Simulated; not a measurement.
The parent structure is BeO in the wurtzite structure (space group P6_3mc, No. 186; a = 2.712 Å, c = 4.405 Å).

(Cell as relaxed with PBE.)

Levels (PAW): PBE (420 eV, without spin-orbit coupling); r2SCAN (500 eV, spin-orbit coupling left out).

Each level relaxes its own structure.

| base | PBE | r2SCAN |
|---|---|---|
| volume per atom | 7.01 Å³ | 6.85 Å³ |
| lattice parameter a | 2.712 Å | 2.690 Å |
| band gap | 7.45 eV | 8.55 eV |

It is then changed as follows: the cell is scaled by 0.9909 in all directions, atoms relaxed at fixed cell.

```csv
quantity,PBE,r2SCAN
mean gap deformation potential ΔEg/Δln V,-10.4 eV,-11.1 eV
"pressure (mean of the normal stresses, compression positive)",6.04 GPa,6.50 GPa
shift of the gap caused by the change,+0.28 eV,+0.31 eV
```

PBE's mean gap deformation potential ΔEg/Δln V lies 0.76 eV above r2SCAN's; PBE's pressure lies 0.467 GPa below r2SCAN's; PBE's shift of the gap caused by the change lies 0.021 eV below r2SCAN's. Neither level is exact; r2SCAN is the comparison here, not a measurement.

The cells carry an imposed strain or load. Gaps are read on the SCF mesh and a high-symmetry path. No phonon test of stability was made.
